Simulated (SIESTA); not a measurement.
```xyz
8
Lattice="3.5370 0.0000 0.0000 -1.7685 3.0632 0.0000 0.0000 0.0000 11.7717" Properties=species:S:1:pos:R:3 pbc="T T T"
Tl     0.0000     0.0000     5.8858
Tl     0.0000     0.0000     0.0000
Cu     0.0000     2.0421     2.9429
Cu     1.7685     1.0211     8.8288
O      0.0000     2.0421     4.7596
O      1.7685     1.0211     7.0120
O      1.7685     1.0211    10.6455
O      0.0000     2.0421     1.1262
```

Method of the run: GGA PBEsol, numerical atomic orbitals DZP, PseudoDojo PBEsol standard norm-conserving potentials (rewritten from UPF to PSML) (SIESTA).

The set-up and first iterations of a SIESTA log for TlCuO2 (P6_3/mmc, 8 atoms in the cell):

```
reinit: Reading from file input.fdf

reinit: System Name: TlCuO2
reinit: System Label: siesta

coor:   Atomic-coordinates input format  =     Fractional

siesta: Atomic coordinates (Bohr) and species
siesta:      0.00000   0.00000  11.12262  1        1
siesta:      0.00000   0.00000   0.00000  1        2
siesta:     -0.00000   3.85902   5.56131  2        3
siesta:      3.34201   1.92951  16.68392  2        4
siesta:     -0.00000   3.85902   8.99441  3        5
siesta:      3.34201   1.92951  13.25082  3        6
siesta:      3.34201   1.92951  20.11703  3        7
siesta:     -0.00000   3.85902   2.12820  3        8

siesta: System type = bulk

initatomlists: Number of atoms, orbitals, and projectors:      8   126   124

siesta: ******************** Simulation parameters ****************************
redata: Spin configuration                          = none
redata: Time-Reversal Symmetry                      = T
   [... lines left out ...]
diag: Parallel block-size                           = 64
diag: Parallel distribution                         =     1 x     1
diag: Used triangular part                          = Lower
diag: Absolute tolerance                            =  0.100E-15
diag: Orthogonalization factor                      =  0.100E-05
diag: Memory factor                                 =  1.0000

superc: Internal auxiliary supercell:     7 x     7 x     3  =     147
superc: Number of atoms, orbitals, and projectors:   1176  18522  18228

                        Begin FIRE opt. move =      0

superc: Internal auxiliary supercell:     7 x     7 x     3  =     147
superc: Number of atoms, orbitals, and projectors:   1176  18522  18228

outcell: Unit cell vectors (Ang):
        3.537030    0.000000    0.000000
       -1.768515    3.063158    0.000000
        0.000000    0.000000   11.771670

outcell: Cell vector modules (Ang)   :    3.537030    3.537030   11.771670
outcell: Cell angles (23,13,12) (deg):     90.0000     90.0000    120.0000
outcell: Cell volume (Ang**3)        :    127.5399
new_DM -- step:     1
Initializing Density Matrix...

Attempting to read DM from file... Failed...
DM filled with atomic data:

InitMesh: MESH = 32 x 32 x 128 = 131072
InitMesh: Mesh cutoff (required, used) =   300.000   301.622 Ry

stepf: Methfessel-Paxton step function
       Using Hermite-Gauss polynomials of order  0
        iscf     Eharris(eV)        E_KS(eV)     FreeEng(eV)     dDmax    Ef(eV) dHmax(eV)
   scf:    1   -13858.576374   -14894.522843   -14894.551305  3.217745  1.767519112.384442
   scf:    2   -15390.480443   -15393.586760   -15393.587353  2.601462 -4.584744  8.334576
   scf:    3   -15397.436166   -15395.621061   -15395.622430  0.043513 -4.490050  6.463312
   scf:    4   -15396.311880   -15397.484703   -15397.492669  0.206774 -3.926027  4.597595
   scf:    5   -15396.278358   -15397.744085   -15397.746419  0.129994 -4.602033  3.347972
```

The run relaxes atoms and cell together with FIRE, in at most 40 steps, to 0.02 eV/Å in the forces and 0.05 GPa in the stress.

Problem. Will this run converge, and how will it end?

Solution. The relaxation ended unconverged, at its limit of 40 steps. It came close: the largest force had fallen to 0.003 eV/Å, within its tolerance, but the largest stress component was still 0.07 GPa, just above the 0.05 GPa asked for. The log goes on:

```
   [... 7 lines left out ...]
   scf:   13   -15398.191290   -15398.191309   -15398.197358  0.000254 -4.456350  0.001376
   scf:   14   -15398.191309   -15398.191309   -15398.197358  0.000049 -4.456436  0.001323
   scf:   15   -15398.191311   -15398.191310   -15398.197358  0.000043 -4.456486  0.001001
   scf:   16   -15398.191308   -15398.191309   -15398.197359  0.000046 -4.456520  0.000841
SCF Convergence by DM+H criterion
max |DM_out - DM_in|         :     0.0000455330
max |H_out - H_in|      (eV) :     0.0008413729
SCF cycle converged after 16 iterations

Using DM_out to compute the final energy and forces

siesta: E_KS(eV) =           -15398.1913

siesta: E_KS - E_eggbox =    -15398.1913

siesta: Atomic forces (eV/Ang):
     1    0.000000    0.000000    0.000000
     2   -0.000000   -0.000000   -0.000000
     3   -0.000006    0.000004   -0.000000
     4    0.000006   -0.000004    0.000000
     5   -0.000516    0.000298    0.233171
     6    0.000516   -0.000298   -0.233171
     7    0.000516   -0.000298    0.233171
     8   -0.000516    0.000298   -0.233171
   Tot   -0.000000    0.000000    0.000000
   Max    0.233171
   Res    0.095192    sqrt( Sum f_i^2 / 3N )
   Max    0.233171    constrained

Stress tensor Voigt[x,y,z,yz,xz,xy] (kbar):       57.11       57.42       51.70        0.00        0.00        0.27
   [... lines left out ...]
siesta: Pressure (static):        -55.41162738  kBar
siesta: Pressure (total):        -55.41162738  kBar
No target stress found, assuming hydrostatic MD.TargetPressure.
Target stress (kBar)
outcell: Cell volume (Ang**3)        :    120.2062
        iscf     Eharris(eV)        E_KS(eV)     FreeEng(eV)     dDmax    Ef(eV) dHmax(eV)
siesta: Pressure (static):          0.39217694  kBar
siesta: Pressure (total):          0.39217694  kBar
outcell: Cell volume (Ang**3)        :    120.2062
siesta: FreeEng =    -15398.337894
   [... lines left out ...]
              0.006   0.010   0.009   0.010   0.006

mulliken: Qtot =       88.000

Mulliken Atomic Populations:
Atom #   charge [q] valence [e]  Species
     1     0.298095   12.701905  Tl
     2     0.298095   12.701905  Tl
     3     0.673401   18.326599  Cu
     4     0.673398   18.326602  Cu
     5    -0.485747    6.485747  O
     6    -0.485748    6.485748  O
     7    -0.485748    6.485748  O
     8    -0.485747    6.485747  O
 Total     0.000000
```

The starting cell comes from a database of computed structures (which also holds hypothetical and non-ambient phases and stackings), without a prior relaxation at this level. Values carry the incompleteness of an atom-centred basis.

The run was DFT, GGA PBEsol, numerical atomic orbitals DZP, PseudoDojo PBEsol standard norm-conserving potentials (rewritten from UPF to PSML). Main settings of its input:

| setting | value |
|---|---|
| XC.functional | GGA |
| XC.authors | PBEsol |
| potentials | PseudoDojo PBEsol standard |
| PAO.BasisSize | DZP |
| PAO.EnergyShift | 0.01 Ry |
| MeshCutoff | 300 Ry |
| kgrid.MonkhorstPack | 9 9 3 |
| OccupationFunction | MP |
| OccupationMPOrder | 0 |
| ElectronicTemperature | 50 meV |
| MaxSCFIterations | 150 |
| SCF.Mixer.Method | Broyden |
